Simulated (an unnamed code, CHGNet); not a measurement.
**Equilibrium lattice constant a of ZnCl₂ (P4₂/nmc, No. 137) at several levels of theory**

No measured value is used here.

```tsv
level (code)	value (Å)
CHGNet 0.3.0	3.787
LDA (unnamed code)	3.591
PBE (unnamed code)	3.729
PBEsol (unnamed code)	3.644
PBE-D3(BJ) (unnamed code)	3.678
```

CHGNet 0.3.0: the layers have the same structure as in the first-principles cells but drifted apart along c, to c = 15.88 Å against 12.47 Å in PBE. CHGNet 0.3.0: the cell moved over 20 % in volume from its start. LDA: LDA has no dispersion term either, though it tends to give short spacings of layers, chains or molecules. PBE, PBEsol: the cell comes from a level without a dispersion term, which matters for the spacing of layers, chains or molecules. The unnamed code's density-functional and Hartree–Fock values are scalar-relativistic unless marked +SOC, with PAW data made under PBE.

Machine-learned potentials (CHGNet 0.3.0) are trained on DFT data: a solid inside that data is no test of them.

The unnamed code is a first-principles code.
